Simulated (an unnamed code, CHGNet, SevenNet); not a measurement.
## AgSbTe2 (R-3m, No. 166, 4 atoms in the cell; start mp-12360): properties by level of theory

```json
[
 {"level (code)": "CHGNet-r²SCAN", "lattice constant a (Å)": "4.273", "c axis length (Å)": "21.597"},
 {"level (code)": "SevenNet-l3i5", "lattice constant a (Å)": "4.356", "c axis length (Å)": "20.978"},
 {"level (code)": "PBE-D3(BJ) (unnamed code)", "lattice constant a (Å)": "4.290", "c axis length (Å)": "20.457"}
]
```

Caveats: the relaxation could not lower the start's symmetry, so the cell can be a saddle point above a distorted one (CHGNet-r²SCAN, SevenNet-l3i5, PBE-D3(BJ)). The unnamed code's density-functional and Hartree–Fock values are scalar-relativistic unless marked +SOC, with PAW data made under PBE.

A start named mp-… is a Materials Project structure, which need not be a measured phase.

The unnamed code is a program for electronic structure.
